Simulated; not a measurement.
Worked example: self-consistent single point of the (111) slab of Cd (cut from a parent of space group no. 194; 20 atoms in the cell).

Method of the run: revPBE, PAW files made with PBE (plane waves).

```xyz
20
Lattice="5.4370 0.0000 0.0000 2.7185 10.2212 0.0000 0.0000 0.0000 17.3742" Properties=species:S:1:pos:R:3 pbc="T T T"
Cd     6.6830     8.8052     6.1643
Cd     1.2460     3.8151     5.3881
Cd     4.8706     1.3201     5.0000
Cd     3.0583     6.3102     5.7762
Cd     3.9645     8.5642     7.7168
Cd     3.9645     3.5741     6.9406
Cd     2.1521     1.0791     6.5525
Cd     5.7768     6.0692     7.3287
Cd     6.6830     8.3232     9.2693
Cd     1.2460     3.3331     8.4930
Cd     4.8707     0.8381     8.1049
Cd     3.0583     5.8282     8.8812
Cd     3.9645     8.0822    10.8217
Cd     3.9645     3.0921    10.0455
Cd     2.1521     0.5971     9.6574
Cd     5.7768     5.5871    10.4336
Cd     6.6830     7.8412    12.3742
Cd     1.2460     2.8511    11.5980
Cd     4.8707     0.3561    11.2099
Cd     3.0583     5.3461    11.9861
```

Reference input (self-consistent single point, DFT, revPBE, plane waves, PAW files made with PBE): basis.ecutwfc = 420 eV; kpoints.mp_grid.grid = 4 2 1; hamiltonian.xc = revpbe; hamiltonian.pseudopotentials = {kind: paw} (the program's default PAW files); scf.occupations.method = cold; scf.occupations.width = 0.136 eV; efield.axis = 3; efield.dipole_correction = true. This run's input differs from it in these lines:

Input:
```diff
@@ -30,3 +30,3 @@
 kpoints:
-  mp_grid: { grid: [4, 2, 1] }
+  mp_grid: { grid: [4, 3, 1] }
 hamiltonian:
@@ -38,3 +38,3 @@
 scf:
-  occupations: { method: cold, width: 0.136 }
+  occupations: { method: cold, width: 0.03 }
 output:
```

Output, abridged:

```
SCF iter   1: F=—  HF=-165205.183360 eV  |F-HF|=—  |Δ(HF+E_count)|=         —  Δρ=1.50e-2  dr2=2.88e0  ethr=7.04e-4  p=0.000 e·Å  D=1.44e-13 V/Å  ΔV_dip=-0.00 eV  dr2_dipole=6.35e-4  V_vac-E_F(+/−)=3.69/3.69 eV  ⟨swp⟩=5.0  Hψ=8460  notcnv=0
all-band conjugate gradients solve this SCF's bands
efield: sawtooth ramp at fractional position 0.9500 (placed from the atoms, in the widest stretch of the axis that holds none …
   [... lines left out ...]
WARN: efield: at this solve's end the planar-averaged density reaches 1.38e-4 e/Å³ inside the ramp window [0.8924, 0.1076] (bound 1e-5 e/Å³) …
SCF 1 converged in 15 iterations: F = -165204.629171 eV  dr2 = 4.91e-8
Stability not checked (fill_not_monotonic)
Free energy (F): -165204.629171 eV
Internal energy: -165204.625120 eV  (E = F + TS)
E sigma→0 (E₀):  -165204.627821 eV
Entropy (-TS):   -0.004051 eV (-0.203 meV/atom)
Fermi energy:    4.459946 eV
Dipole field:    D = -0.001776 V/Å  (p = -0.009477 e·Å, saw-weighted, corrected)
Work function:   Φ+ = withheld (plateau slope 1.2e-2 eV/Å)   Φ− = withheld (plateau slope 1.1e-2 eV/Å)
Levels:          The Fermi level and band energies are counted from a zero that moves with the ramp; work functions are not
   [... lines left out ...]
  atom  14  Cd     0.00343658    -0.04085619     0.37306370
  atom  15  Cd     0.15762890    -0.06427113     0.30630392
  atom  16  Cd    -0.14819779    -0.09275474     0.31025812
  atom  17  Cd     0.07735154     0.00657924     0.21093036
  atom  18  Cd    -0.02459565    -0.02686628     0.31735818
  atom  19  Cd     0.12079791     0.09524415     0.44830578
  atom  20  Cd    -0.11769217    -0.03744279     0.32833393
```

The run converged in 15 iterations. Against the reference run the free energy stays essentially unchanged (within 1 meV/atom) and the largest force goes from 0.471 to 0.492 eV/Å. Single atoms change more: the z force on atom 8 goes from -0.257 to -0.378 eV/Å, so neither run's forces can be taken as converged in k-mesh and smearing: this run's narrower smearing calls for a denser mesh in a metal.

The starting cell was generated: these elements placed on a structure prototype, without a prior relaxation; here the parent is a hypothetical double-hcp stacking of Cd, not the hcp structure of real cadmium, which has the same space group. The slab is cut from that crystal, and its faces are unrelaxed. Its lattice was rescaled in the plane by a random factor within 2.5 % of one.

Cost on one core of a shared machine: roughly 2 min.
